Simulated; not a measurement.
A structure of Sc-slab on MoSe2 (a run towards one local minimum of the spacing) (MoSe2 trigonal-prismatic (1H); facing atoms over hollows or bridges; layers strained to one cell) off equilibrium:

```yaml
crystal:
  lattice:
    - [3.28228, 0.00000, 0.00000]
    - [-1.64114, 2.84254, 0.00000]
    - [0.00000, 0.00000, 31.89000]
  atoms:
    - { symbol: Se, position: [0.66667, 0.33333, 0.28222] }
    - { symbol: Mo, position: [0.33333, 0.66667, 0.33459] }
    - { symbol: Se, position: [0.66667, 0.33333, 0.38696] }
    - { symbol: Sc, position: [0.33333, 0.66667, 0.47789] }
    - { symbol: Sc, position: [0.00000, 0.00000, 0.55786] }
    - { symbol: Sc, position: [0.33333, 0.66667, 0.63782] }
    - { symbol: Sc, position: [0.00000, 0.00000, 0.71778] }
```

These are PBE+D3(BJ) (plane waves to 420 eV, PAW) values and carry that method's errors. No spin–orbit coupling; the runs are not spin-polarised. Its k-point mesh 15×15×1, Fermi–Dirac width 0.05 eV. A dipole correction is on.

What forces act on the atoms (eV/Å, in the order given)?


```
atom     Fx     Fy      Fz
----  -----  -----  ------
Se1   0.000  0.000  -0.135
Mo2   0.000  0.000  -0.261
Se3   0.000  0.000   1.069
Sc4   0.000  0.000  -0.387
Sc5   0.000  0.000  -0.307
Sc6   0.000  0.000   0.145
Sc7   0.000  0.000  -0.124
```
